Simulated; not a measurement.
**Pressure series in SrVO3**

The reference is SrVO$_{3}$ in the cubic perovskite structure (space group Pm-3m, No. 221; a = 3.8407 Å; ferromagnetic in this calculation).

Cell and atoms are relaxed at each pressure.

All numbers come from r2SCAN (PAW; 500 eV plane waves; no SOC).

Only one of these ends up non-magnetic. Which?
A. pressure 7 GPa
B. pressure 50 GPa
C. pressure 3 GPa

B, pressure 50 GPa. Computed: pressure 7 GPa: ferromagnetic; pressure 3 GPa: ferromagnetic; pressure 50 GPa: non-magnetic

The magnetic state is the one reached from the starting moments; real SrVO$_{3}$ is a paramagnetic metal without magnetic order, so the ferromagnetism at low pressure is a failure of r2SCAN here. Antiferromagnetic orders don't fit in this cell with one V atom and were not tried. Load acts through the strain it causes; cell and atoms are relaxed under it. No phonon test of stability was made. Competing high-pressure phases were not computed. Seeded moments were not kept for pressure 50 GPa. No Hubbard U is applied, and correlation can decide whether such a compound is a metal.
